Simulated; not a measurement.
Here is the system:

```
SnO2
1.0
    4.70707     0.00000     0.00000
    0.00000     4.75991     0.00000
    0.00000     0.00000     3.20075
Sn O
2 4
Cartesian
  2.35354   2.37995   1.60038
  0.00000   0.00000   0.00000
  1.43141   1.46333   0.00000
  3.27567   3.29658   0.00000
  3.78494   0.91663   1.60038
  0.92213   3.84328   1.60038
```

No spin polarisation.

Level of theory: r2SCAN, PAW, 500 eV (spin-orbit coupling left out). Γ-centred 7×7×10 mesh, Fermi–Dirac width 0.05 eV.

**Question.** What is the computed space group?

**Answer.** Pnnm (No. 58).

**Question.** Estimate the hole mass.

**Answer.** 1.4 mₑ along x, 1.2 mₑ along y, 1.7 mₑ along z (at Γ).

The levels and masses belong to the bands next to the band gap. The cells carry an imposed strain or load. Effective masses come from finite differences of ±0.01 Å⁻¹. No phonon test of stability was made. The cell was made from SnO₂ in the rutile structure (space group P4_2/mnm, No. 136) by this change: uniaxial strain ε_xx = −1.11 %.
